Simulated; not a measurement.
How a calculation on Sr2IrO4 (P1, 28 atoms in the cell) responds to its settings

```xyz
28
Lattice="-2.7325 2.7325 12.9791 2.7325 -2.7325 12.9791 2.7325 2.7325 -12.9791" Properties=species:S:1:pos:R:3 pbc="T T T"
Sr     0.0242     2.7148    11.0672
Sr    -0.0063    -0.0047     4.5786
Sr     0.0508     0.0450     8.4334
Sr     2.7405    -0.0117     1.9403
Sr     0.0653     0.0366    21.4998
Sr     0.0083     2.7073     1.9197
Sr     2.6617    -0.0512    11.0905
Sr     0.0077     0.0136    17.5300
Ir     2.7310     0.0484     6.4936
Ir    -0.0325     0.0526    12.9945
Ir     0.0157     0.0152    -0.0132
Ir     0.0169     2.7741     6.4931
O     -0.0246    -0.0202    15.0776
O      2.7131     0.0587     8.5635
O     -0.0287     2.7065     4.4112
O      0.0215    -0.0273    23.8548
O      2.7194    -0.0093     4.4303
O      0.0053    -0.1068    10.9264
O      0.0110    -0.0117     2.1265
O     -0.0118     2.7637     8.5289
O     -1.0040     1.0316    19.4431
O      1.6451    -1.0476    12.9534
O      1.0116    -1.0857    19.4743
O      1.0463     3.8180    -0.0312
O      1.0969     1.6111    12.9331
O      1.0704     1.0967     6.4704
O      1.6490     1.0731    -0.0444
O      1.6566     1.6697    -6.5414
```

Base run A: PBEsol, default PAW files made with PBE run with an electronic-structure code, self-consistent single point.

Its settings: basis.ecutwfc = 30.9 Ry; kpoints.mp_grid.grid = 3 3 4; hamiltonian.xc = pbesol; hamiltonian.pseudopotentials = {kind: paw} (the program's default PAW files); scf.occupations.method = gaussian; scf.occupations.width = 0.02 Ry.

The starting cell comes from a database of computed structures (which also holds hypothetical and non-ambient phases and stackings), without a prior relaxation at this level. Its atoms were displaced at random from the sites of space group no. 142. Spin polarisation and spin–orbit coupling are off, so the response to smearing is that of a non-magnetic model state; real Sr2IrO4 is an antiferromagnetic insulator at low temperature, whose gap needs both spin–orbit coupling and electron correlation. In the base run, forces exceed 1 eV/Å. The program's pressure includes its estimate of the finite-basis (Pulay) stress.

ΔF is the free energy per atom less that of run A. 

Run A gave: pressure (GPa) -1.96; largest force (eV/Å) 2.406; TS (meV/atom) 18.2.

Runs:
- B: scf.occupations.width, scf.occupations.method = 0.0147 Ry, gaussian
- C: scf.occupations.width, scf.occupations.method = 0.022 Ry, gaussian
- D: scf.occupations.width, scf.occupations.method = 0.0073 Ry, fermi_dirac
- E: scf.occupations.width, scf.occupations.method = 0.022 Ry, fermi_dirac
- F: scf.occupations.width, scf.occupations.method = 0.0037 Ry, methfessel_paxton
- G: scf.occupations.width, scf.occupations.method = 0.0147 Ry, methfessel_paxton
- H: scf.occupations.width, scf.occupations.method = 0.0147 Ry, cold
- I: scf.occupations.width, scf.occupations.method = 0.022 Ry, cold
- J: scf.occupations.width, scf.occupations.method = default, tetrahedron

What does run G change against A?

The free energy goes up by 9.7 meV/atom, the pressure goes from -1.96 to -2.09 GPa and the largest force goes from 2.406 to 2.514 eV/Å.

What does run F change against A?

The free energy rises by 9.9 meV/atom, the pressure goes from -1.96 to -2.08 GPa and the largest force goes from 2.406 to 2.483 eV/Å.

```
run  ΔF (meV/atom)  pressure (GPa)  largest force (eV/Å)  TS (meV/atom)
---  -------------  --------------  --------------------  -------------
A             0.00           -1.96                 2.406           18.2
B              4.3           -2.01                 2.448           10.4
C            -1.89           -1.94                 2.392           21.5
D             1.19           -1.98                 2.422           15.9
E            -47.7           -1.49                 2.312           92.1
F              9.9           -2.08                 2.483            0.1
G              9.7           -2.09                 2.514            0.2
H             10.6           -2.10                 2.531           -1.4
I             11.1           -2.10                 2.435           -1.2
J              9.6           -2.07                 2.495            0.4
```

Keys are those of the program.
